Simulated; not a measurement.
HgTe under a change: biaxial strain −0.83 %, plane normal [111], relaxed out of plane

Base system: HgTe in the zinc blende structure (space group F-43m, No. 216; a = 6.510 Å). Axes: x, y, z lie along the cube axes.

Modification: compressive biaxial strain of 0.83 % in the plane normal to [111], as in epitaxy on a mismatched substrate; the out-of-plane cell vector and the atoms relax.

Calculations: PBEsol/PAW, spin-orbit coupling left out. Settings: 9×9×9 k-points, 0.05 eV Fermi–Dirac smearing.

```csv
quantity,base,changed,shift
volume per atom,34.48 Å³,34.14 Å³,-0.34 Å³
shortest interatomic distance,2.819 Å,2.809 Å,-0.010 Å
energy relative to the base (free energy F),0 meV/atom,+1.1 meV/atom,+1.1 meV/atom
band gap,zero,zero,–
out-of-plane strain (rough),–,+0.68 %,–
```

Final structure (turned so that z lies along the plane normal):

```xyz
2
Lattice="4.5649 0.0000 0.0000 2.2825 3.9533 0.0000 2.2825 -1.3178 3.7839" Properties=species:S:1:pos:R:3 pbc="T T T"
Hg     0.0000     0.0000     0.0126
Te     4.5649     0.0000     2.8253
```

A case with no gap was solved on a k-mesh chosen for an insulator, which is coarse for it. Without a gap, meshes like the base's 9×9×9 leave anisotropic stresses uncertain by several tenths of a GPa, and small strain energies with them. Spin-orbit coupling, missing from the scalar runs, can matter with Hg and Te. Whether these cells are dynamically stable was not tested. All final runs are without spin polarisation. The zero gap of unstrained HgTe is a property of the material: it is a semimetal with inverted bands, whose highest filled and lowest empty levels meet at Γ by symmetry.
